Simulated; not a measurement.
For W (Fm-3m, No. 225, 1 atom in the cell; start COD 1534935; another form than the element's usual one), PBEsol (plane waves, PAW) gives:

```
Item                      Result
------------------  ------------
lattice constant a       3.998 Å
bulk modulus B0          301 GPa
cohesive energy     8.68 eV/atom
```

Problem. What does r²SCAN (plane waves, PAW) give for the same quantities?

Solution. 
- lattice constant a: 4.018 Å (increases by 0.5 %)
- bulk modulus: 298 GPa (decreases by 1.0 %)
- cohesive energy: 7.41 eV/atom (decreases by 1.27 eV/atom)

Changes are worked out from the printed values.

Unless a cell is named, each level is at its own relaxed cell (PBEsol 15.98, r²SCAN 16.22 Å³/atom).

Levels without +SOC leave out spin–orbit coupling, which shifts energies and cells of such heavy elements.

Caveats: the bulk modulus is −V dP/dV from two relaxed cells at ±2 % in volume (PBEsol, r²SCAN); the relaxation could not lower the start's symmetry, so the cell can be a saddle point above a distorted one (PBEsol, r²SCAN). The program's density-functional and Hartree–Fock values are scalar-relativistic unless marked +SOC, with PAW data made under PBE.
